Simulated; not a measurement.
Take PtS2 in the CdI2 type structure (space group P-3m1, No. 164; a = 3.560 Å, c = 4.382 Å; layered; relaxed with 0.1 eV smearing) as the base.

Level of theory: PBEsol-D3(BJ) (PAW, no SOC). This level pulls the layers much too close together: c is far shorter than measured, and the bands overlap, whereas real bulk PtS2 is a semiconductor. The energies and pressures below belong to this collapsed structure.

Strains are applied to the cell and any free atomic positions relax.

One change was made to it. Results:

```json
[
 {"quantity": "largest internal atomic displacement", "base": "–", "after": "0.024 Å"},
 {"quantity": "energy relative to the base (free energy F)", "base": "0 meV/atom", "after": "+5.0 meV/atom"},
 {"quantity": "pressure (mean of the normal stresses, compression positive)", "base": "0.0 GPa", "after": "3.4 GPa"}
]
```

**Question.** Which change produced these results?
A. isotropic strain +2.50 %
B. isotropic strain −1.00 %
C. isotropic strain −1.50 %
D. isotropic strain −2.00 %
E. isotropic strain −3.00 %

**Answer.** B, isotropic strain −1.00 %. For comparison, the energy relative to the base in the other runs: isotropic strain −2.00 % gives +21 meV/atom; isotropic strain −3.00 % gives +48 meV/atom; isotropic strain −1.50 % gives +11 meV/atom; isotropic strain +2.50 % gives +27 meV/atom.

Stability against distortions was not tested. All final runs are without spin polarisation.
